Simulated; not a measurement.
Worked example: self-consistent single point of SbPb (Fm-3m, 2 atoms in the cell) in the unnamed code.

Computed with LDA (PW92), default PAW files made with PBE (plane waves; the unnamed code).

The change in words: lattice scaled by 0.98; basis.ecutrho_ratio: default → 3. Reference geometry:
```xyz
2
Lattice="0.0000 3.1518 3.1518 3.1518 0.0000 3.1518 3.1518 3.1518 0.0000" Properties=species:S:1:pos:R:3 pbc="T T T"
Sb     3.1518     3.1518     3.1518
Pb     0.0000     0.0000     0.0000
```

Reference input (self-consistent single point, DFT, LDA (PW92), plane waves, default PAW files made with PBE): basis.ecutwfc = 420 eV; kpoints.mp_grid.grid = 9 9 9; hamiltonian.xc = lda; hamiltonian.pseudopotentials = {kind: paw} (the program's default PAW files); scf.occupations.method = gaussian; scf.occupations.width = 0.1 eV. This run's input differs from it in these lines:

Unnamed-code input:
```diff
@@ -3,5 +3,5 @@
   lattice:
-    - [0.00000000, 3.15176100, 3.15176100]
-    - [3.15176100, 0.00000000, 3.15176100]
-    - [3.15176100, 3.15176100, 0.00000000]
+    - [0.00000000, 3.08872600, 3.08872600]
+    - [3.08872600, 0.00000000, 3.08872600]
+    - [3.08872600, 3.08872600, 0.00000000]
   atoms:
@@ -11,2 +11,3 @@
   ecutwfc: 420.0
+  ecutrho_ratio: 3
 kpoints:
```

Log, with long lists cut:

```
SCF iter   1: F=—  HF=-17938.029602 eV  |F-HF|=—  |Δ(HF+E_count)|=         —  Δρ=5.73e-3  dr2=8.71e-3  ethr=1.77e-3  ⟨swp⟩=6.0  Hψ=3362  notcnv=0
all-band conjugate gradients solve this SCF's bands
preconditioner: auto → Kerker (q_TF=auto, 2.424 Å⁻¹)
SCF iter   2: F=—  HF=-17938.024905 eV  |F-HF|=—  |Δ(HF+E_count)|=   4.70e-3  Δρ=3.34e-3  dr2=3.05e-3  ethr=3.00e-5  ⟨swp⟩=2.1  Hψ=1081  notcnv=0
SCF iter   3: F=—  HF=-17938.023970 eV  |F-HF|=—  |Δ(HF+E_count)|=   9.35e-4  Δρ=6.83e-4  dr2=1.79e-4  ethr=1.05e-5  ⟨swp⟩=2.0  Hψ=1065  notcnv=0
SCF iter   4: F=—  HF=-17938.023920 eV  |F-HF|=—  |Δ(HF+E_count)|=   4.99e-5  Δρ=3.69e-4  dr2=4.50e-5  ethr=6.16e-7  ⟨swp⟩=2.0  Hψ=1168  notcnv=0
SCF iter   5: F=—  HF=-17938.023903 eV  |F-HF|=—  |Δ(HF+E_count)|=   1.77e-5  Δρ=1.60e-4  dr2=8.32e-6  ethr=1.55e-7  ⟨swp⟩=2.6  Hψ=1060  notcnv=0
SCF iter   6: F=—  HF=-17938.023899 eV  |F-HF|=—  |Δ(HF+E_count)|=   3.38e-6  Δρ=3.22e-5  dr2=3.83e-7  ethr=2.87e-8  ⟨swp⟩=2.0  Hψ=1018  notcnv=0
SCF iter   7: F=-17938.023899 eV  HF=-17938.023899 eV  |F-HF|=1.31e-8  |Δ(HF+E_count)|=   9.10e-8  Δρ=7.52e-6  dr2=2.17e-8  ethr=3.45e-10  ⟨swp⟩=6.7  Hψ=3327  notcnv=0
SCF 1 converged in 7 iterations: F = -17938.023899 eV  dr2 = 2.17e-8
Free energy (F): -17938.023899 eV
Internal energy: -17938.014388 eV  (E = F + TS)
E sigma→0 (E₀):  -17938.019144 eV
Entropy (-TS):   -0.009511 eV (-4.756 meV/atom)
Fermi energy:    10.144100 eV
--- Forces (eV/Å), atoms counted from 1 ---
  atom   1  Sb    -0.00000000     0.00000000     0.00000000
  atom   2  Pb     0.00000000     0.00000000     0.00000000
--- Stress (GPa, compression-positive) ---
        0.735758       0.000000       0.000000
        0.000000       0.735758      -0.000000
       -0.000000       0.000000       0.735758
  P = ⅓ Tr σ = 0.7358 GPa (7.358 kbar)
  The stress holds the Pulay correction, which leaves out the density cutoff's part. Without it, at fixed plane waves, as pw.x and ABINIT print it …
settings of this run that can trade accuracy for cost: basis.ecutrho_ratio < 4. Do not mix this run's numbers with those of runs without the same settings …
```

The run converged in 7 iterations. Against the reference run the free energy falls by 10.0 meV/atom and the pressure goes from -2.29 to 0.74 GPa. The full log also holds: “WARN basis.ecutrho_ratio = 3 (ecutrho = 1260 eV) is below the records' recommended cutoff”.

The starting cell comes from a database of computed structures (which also holds hypothetical and non-ambient phases and stackings), without a prior relaxation at this level. Its lattice was rescaled by up to half a per cent. For this run, on top of that: lattice scaled by 0.98. The unnamed code's pressure includes its estimate of the finite-basis (Pulay) stress. The cutoff lies below the one recommended for these files.
